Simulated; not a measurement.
Functionals compared on F on the 1x1 (0001) surface of W2C (cut with top plane 3 W), one in a 1x1 cell, started at the site 'top W', in the program (plane waves, PAW). The structure was relaxed with PBE; the other rows are single points on it, each with its references at the same level. Cutoff 420 eV.

Host crystal: W2C, a metal or without a clear band gap (PBE).

Slab: 18 atoms, 7.0 Å thick at the start under the adsorbate (thin: gaps and levels are the slab's own); k 6x6x1, smearing 0.1 eV, dipole-corrected; 8 atoms held, the rest relaxed; symmetry of the start imposed; no spin, no spin-orbit, no U, no dispersion correction. At the end it is bonded to W. In PBE it is, or lies within 0.03 eV of, the lowest of the starts that converged. These notes are the PBE run's. Adsorption energies are against ½ F2(g). A negative adsorption energy means that the adsorbate is more stable on the surface than in its reference.

```
functional  adsorption energy (eV)  work function of the top face (eV)  change of the work function (eV)  rough cost of the single point
----------  ----------------------  ----------------------------------  --------------------------------  ------------------------------
PBE                          -3.78                                5.69                              0.73                               –
RPBE                             …                                   …                                 …         roughly 50 core-seconds
```

Fill in the missing entries.


- RPBE, adsorption energy (eV): -3.64
- RPBE, work function of the top face (eV): 5.54
- RPBE, change of the work function (eV): 0.72

The program is a quantum-chemistry and plane-wave code.
